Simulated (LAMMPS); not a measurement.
Pressure dependence of Ge (diamond structure) at 730 K, from the crystal.

All values are model results, not measurements: classical MD, pair style tersoff, file SiCGe.tersoff (SiCGe.tersoff-Si(D)-Ge) (LAMMPS).

```
P (GPa)                                state                    volume       coordination number
-------  -----------------------------------  ------------------------  ------------------------
0        crystal; no diffusion seen in 30 ps  23.0567 ± 0.0006 Å³/atom  4.00 (counted to 3.14 Å)
2        crystal; no diffusion seen in 30 ps  22.4424 ± 0.0006 Å³/atom  4.00 (counted to 3.10 Å)
5        crystal; no diffusion seen in 30 ps  21.6606 ± 0.0005 Å³/atom  4.00 (counted to 3.10 Å)
```

Caution (rows 2; 5): a run this short can hold a crystal over, or a liquid under, the potential's own melting point, which these runs don't give.

Estimate the isothermal bulk modulus at zero pressure. A parabola P(ln V) through the three points gives −dP/d ln V = 70 GPa at zero pressure.

States go by the mean squared displacement: a species diffuses where it passes 1.5 Å², still rises and gives D over 1e-6 cm²/s; a crystal has left its structure where atoms lie 0.35 Å off their sites on average or a cubic box changes its shape by 3 %, or the axial ratios of another lie 8 % off the starting cell's, which the potential's own relaxation can also do.

The ± values are statistical; the model's systematic error is not in them.
